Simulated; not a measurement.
All values below come from PBE (plane waves to 420 eV, PAW).

Plane-averaged electrostatic potential energy along the normal, in eV from the Fermi level, for Hf on the 1x1 (0001) surface of hcp Ru, one in a 2x2 cell, started at the site 'bridge Ru-Ru (span 2.7 Å)':

(z (Å), V (eV)): (5.10, 5.01); (5.38, 5.01); (5.67, 5.00); (5.95, 5.00); (6.23, 4.99); (6.52, 4.98); (6.80, 4.95); (7.08, 4.90); (7.37, 4.78); (7.65, 4.55); (7.93, 4.06); (8.22, 3.09); (8.50, 1.07); (8.78, -3.66); (9.07, -13.84); (9.35, -24.30); (9.63, -27.90); (9.92, -22.11); (10.20, -11.19); (10.48, -3.37); (10.77, -3.28); (11.05, -10.89); (11.33, -21.97); (11.62, -28.22); (11.90, -25.25); (12.18, -15.10); (12.47, -5.08); (12.75, -1.92); (13.03, -5.49); (13.32, -15.74); (13.60, -25.61); (13.88, -27.96); (14.17, -21.13); (14.45, -9.97); (14.73, -2.63); (15.02, -2.40); (15.30, -9.28); (15.58, -20.42); (15.87, -27.59); (16.15, -25.66); (16.43, -16.06); (16.72, -5.70); (17.00, -1.43); (17.28, -1.35); (17.57, -2.03); (17.85, -2.37); (18.13, -2.18); (18.42, -1.13); (18.70, 0.37); (18.98, 1.36); (19.27, 1.88); (19.55, 2.17); (19.83, 2.33); (20.12, 2.43); (20.40, 2.48); (20.68, 2.51); (20.97, 2.53); (21.25, 2.54); (21.53, 2.55); (21.82, 2.55); (22.10, 2.55)

Slab: 17 atoms, 6.3 Å thick at the start under the adsorbate (thin: gaps and levels are the slab's own); k 6x6x1, smearing 0.1 eV, dipole-corrected; 8 atoms held, the rest relaxed; symmetry of the start imposed; spin-polarised, no spin-orbit, no U, no dispersion correction. The starting moment vanished. At the end it sits in a threefold hollow, bonded to 3 Ru at 2.50 Å. In PBE it is, or lies within 0.03 eV of, the lowest of the starts that converged.

Problem. The surface cell has an area of 25.66 Å². What dipole along the normal does the step between the two vacuum levels imply?

Solution. the top vacuum level lies 2.46 eV below the bottom one; p = −ε₀ A ΔV (ε₀ = 0.005526 e/(V·Å)) gives 0.35 e·Å a cell.
